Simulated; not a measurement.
Base system: Rh in the fcc (Cu type) structure (space group Fm-3m, No. 225; a = 3.832 Å; relaxed with 0.1 eV smearing). Axes: x, y, z lie along the cube axes.

Calculations: DFT with PBE, PAW potentials and a 420 eV plane-wave cutoff, no SOC, earlier PAW set.

It is then changed as follows: uniaxial strain ε_xx = −1.92 %, all other strain components held at zero; the atoms relax in the strained cell.

Q: Predict the stress tensor and what it implies for the stiffness.

A: Stress of the strained cell less that of the base (GPa, compression positive):
```
    8.3     0.0     0.0
    0.0     3.7     0.0
    0.0     0.0     3.7
```

Then −Δσ_ii/ε with ε = -0.0192 gives secant stiffness values (nonlinear terms included at this strain): C11 ≈ 432 GPa, C12 ≈ 194 GPa and C13 ≈ 194 GPa.

As a check, the harmonic strain energy −½ V₀ Δσ:ε is 7.0 meV/atom; the computed energy rise is 6.8 meV/atom.

No phonon test of stability was made. The final runs are not spin-polarised.
